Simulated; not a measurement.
The reference is TiN in the rock salt structure (space group Fm-3m, No. 225; a = 4.2474 Å; relaxed with 0.1 eV smearing). Axes: x, y, z lie along the cube axes.

(Cell as relaxed with PBE.)

Levels (PAW, earlier PAW set): PBE (420 eV, scalar-relativistic without spin-orbit coupling); r2SCAN (500 eV, no spin-orbit coupling).

Each level relaxes its own structure.

```
base                     PBE   r2SCAN
-------------------  -------  -------
volume per atom      9.58 Å³  9.49 Å³
lattice parameter a  4.247 Å  4.234 Å
band gap                zero     zero
```

One thing is altered: uniaxial strain ε_xx = −0.34 %, all other strain components held at zero; the atoms relax in the strained cell.

| quantity | PBE | r2SCAN |
|---|---|---|
| pressure (mean of the normal stresses, compression positive) | 1.0 GPa | 1.0 GPa |
| shortest interatomic distance | 2.116 Å | 2.110 Å |
| energy relative to the base (free energy F) | +0.2 meV/atom | +0.2 meV/atom |

PBE's shortest interatomic distance lies 0.0067 Å above r2SCAN's (0.3 %); the two agree on the pressure and energy relative to the base. Neither level is exact; r2SCAN is the comparison here, not a measurement.

Stability against distortions was not tested. All final runs are without spin polarisation. An odd electron count without spin: TiN.
